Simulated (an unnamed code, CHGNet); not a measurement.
# Corundum In₂O₃ (high-pressure phase): properties by level of theory

```json
[
 {"level (code)": "CHGNet 0.3.0", "lattice constant a (Å)": "5.569", "lattice parameter c (Å)": "14.814"},
 {"level (code)": "CHGNet-r²SCAN", "lattice constant a (Å)": "5.514", "lattice parameter c (Å)": "14.611"},
 {"level (code)": "LDA (unnamed code)", "lattice constant a (Å)": "5.461", "lattice parameter c (Å)": "14.370"},
 {"level (code)": "PBEsol (unnamed code)", "lattice constant a (Å)": "5.513", "lattice parameter c (Å)": "14.534"}
]
```

The unnamed code's density-functional and Hartree–Fock values are scalar-relativistic unless marked +SOC, with PAW data made under PBE.

The unnamed code is a program for electronic structure.
